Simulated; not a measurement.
An input (plane-wave PAW DFT at the PBE level (420 eV), without spin-orbit coupling):

Input:
```yaml
crystal:
  lattice:
    - [0, 3.0982070342, 3.0207518583]
    - [3.0982070342, 0, 3.0207518583]
    - [3.0982070342, 3.0982070342, 0]
  atoms:
    - { symbol: Cd, position: [0, 0, 0] }
    - { symbol: Se, position: [0.25, 0.25, 0.25] }
basis: { ecutwfc: 420, ecutrho_ratio: 4, xc_grid: 2, fft_grid_basis: typed }
kpoints: { mp_grid: { grid: [9, 9, 9] } }
hamiltonian:
  xc: pbe
  dispersion: none
  pseudopotentials: { kind: paw }
scf: { occupations: { method: fermi_dirac, width: 0.05 }, convergence: { dr2_threshold: 0.0000000002 } }
relax: { f_tol: 0.005, max_steps: 50 }
output: { forces: true, stress: true }
checkpoint: { write: state.ck, write_every: 1000 }
```

Q: Which symmetry and how many k-points will the program report, and about how many plane waves at Γ?

A: Space group I-4m2 (ITA 119) with 8 operations, k-points 75 of 729, and 1131 plane waves at Γ.

Q: And the final pressure?

A: 1.18 GPa (compression positive).

The cells carry an imposed strain or load. No phonon test of stability was made. The cell was made from CdSe in the zinc blende structure (space group F-43m, No. 216) by this change: uniaxial strain ε_zz = −2.50 %.
